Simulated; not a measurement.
**(CdSe)6/(AgBr)6 rock salt (001) superlattice on CdSe (CdSe held in this type, which need not be the stable form)**

A (001) superlattice of 6 layers of CdSe and 6 of AgBr (both in the rock salt type), in-plane lattice that of CdSe; the cell holds Cd6Se6Ag6Br6 (CdSe held in this type, which need not be the stable form). Offsets are the edge of AgBr less that of CdSe.

Values marked by level come from PBE (plane waves to 420 eV, PAW); HSE06 (plane waves to 420 eV, PAW); HSE06 with spin-orbit coupling (plane waves to 420 eV, PAW). Geometries and values that name no level are of the first. Values not marked SOC have no spin–orbit coupling; PBE gaps are too small against experiment. Its k-point mesh 8×8×1, Fermi–Dirac width 0.01 eV. HSE06 ran on meshes of its own (4×4×1, 5×5×4); its edges and gaps are taken over the mesh and over extra points off it, mostly where PBE has its edges.

The period is 35.17 Å, the in-plane lattice vector comes out as 4.056 Å and the strain of bulk AgBr held on this lattice, in plane and along the normal is -1.78 %, then +2.37 %. The PBE gap of the superlattice over the mesh and listed points off it is closed, bands overlapping by 0.2 eV. The HSE06 gap of the superlattice over the mesh and listed points off it is 0.59 eV. The HSE06+SOC gap of the superlattice over the mesh and listed points off it comes out as 0.58 eV, the valence offset with the HSE06 line-up is -0.16 eV and the conduction offset with the HSE06 line-up comes out as +1.40 eV.

```
CELL_PARAMETERS angstrom
      4.05606     0.00000     0.00000
      0.00000     4.05606     0.00000
      0.00000     0.00000    35.16877
ATOMIC_POSITIONS crystal
  Cd 0.00000 0.00000 0.00345
  Se 0.50000 0.50000 0.00060
  Cd 0.50000 0.50000 0.08188
  Se 0.00000 0.00000 0.08356
  Cd 0.00000 0.00000 0.16556
  Se 0.50000 0.50000 0.16433
  Cd 0.50000 0.50000 0.24564
  Se 0.00000 0.00000 0.24687
  Cd 0.00000 0.00000 0.32932
  Se 0.50000 0.50000 0.32764
  Cd 0.50000 0.50000 0.40775
  Se 0.00000 0.00000 0.41059
  Ag 0.00000 0.00000 0.48968
  Br 0.50000 0.50000 0.49456
  Ag 0.50000 0.50000 0.57917
  Br 0.00000 0.00000 0.57782
  Ag 0.00000 0.00000 0.66255
  Br 0.50000 0.50000 0.66337
  Ag 0.50000 0.50000 0.74865
  Br 0.00000 0.00000 0.74782
  Ag 0.00000 0.00000 0.83202
  Br 0.50000 0.50000 0.83337
  Ag 0.50000 0.50000 0.92152
  Br 0.00000 0.00000 0.91664
```
